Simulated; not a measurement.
## Response to strain in KBr

The parent structure is KBr in the rock salt structure (space group Fm-3m, No. 225; a = 6.705 Å). Axes: x, y, z lie along the cube axes.

Strains are applied to the cell and any free atomic positions relax; under biaxial strain the out-of-plane vector relaxes too.

Method: Kohn–Sham DFT with the PBE functional, run with PAW and 420 eV plane waves, scalar-relativistic without spin-orbit coupling.

Candidates:
(a) biaxial strain −0.50 %, plane normal [001], relaxed out of plane
(b) biaxial strain +1.00 %, plane normal [001], relaxed out of plane
(c) biaxial strain −2.50 %, plane normal [001], relaxed out of plane
(d) biaxial strain +2.50 %, plane normal [001], relaxed out of plane
(e) biaxial strain +2.00 %, plane normal [001], relaxed out of plane

Base values:

| Item | Result |
|---|---|
| Band gap | 4.31 eV |

Order them by band gap, lowest first.

(d) biaxial strain +2.50 %, plane normal [001], relaxed out of plane (4.21 eV), (e) biaxial strain +2.00 %, plane normal [001], relaxed out of plane (4.23 eV), (b) biaxial strain +1.00 %, plane normal [001], relaxed out of plane (4.27 eV), (a) biaxial strain −0.50 %, plane normal [001], relaxed out of plane (4.33 eV), (c) biaxial strain −2.50 %, plane normal [001], relaxed out of plane (4.41 eV)

Whether these cells are dynamically stable was not tested.
